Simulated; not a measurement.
The reference is AlN in the wurtzite structure (space group P6_3mc, No. 186; a = 3.114 Å, c = 4.983 Å). Axes: x lies along a and z along c of the hexagonal cell.

Computed with plane-wave PAW DFT at the PBEsol level (unnamed code 420 eV), without spin-orbit coupling.

Base values:

```
Property                              Result
---------------------  ---------------------
Valence-band top at Γ  0.00, -0.22, -0.22 eV
Band gap                             4.09 eV
```

It is then changed as follows: the cell is stretched by 0.60 % along x with no lateral relaxation, atoms relaxed at fixed cell.

Problem. What does the calculation give for the valence-band top at Γ after the change?

Solution. The valence-band top at Γ (three highest levels, from the VBM) goes from 0.00, -0.22, -0.22 eV to 0.00, -0.23, -0.27 eV.

Problem. Estimate the effect on the band gap.

Solution. The band gap decreases by 0.067 eV to 4.03 eV.

Problem. Estimate the effect on the electron mass.

Solution. The electron mass is 0.29 mₑ along x, 0.30 mₑ along y, 0.29 mₑ along z (at Γ).

Problem. Predict the new stress.

Solution. The stress (xx, yy, zz, yz, xz, xy; compression positive) comes out as (-2.24, -0.81, -0.62, 0.00, 0.00, 0.00) GPa.

Problem. What does the calculation give for the energy relative to the base after the change?

Solution. The energy grows by 0.4 meV/atom.

The cells carry an imposed strain or load. Masses are band curvatures over ±0.01 Å⁻¹ around the edge. No phonon test of stability was made.
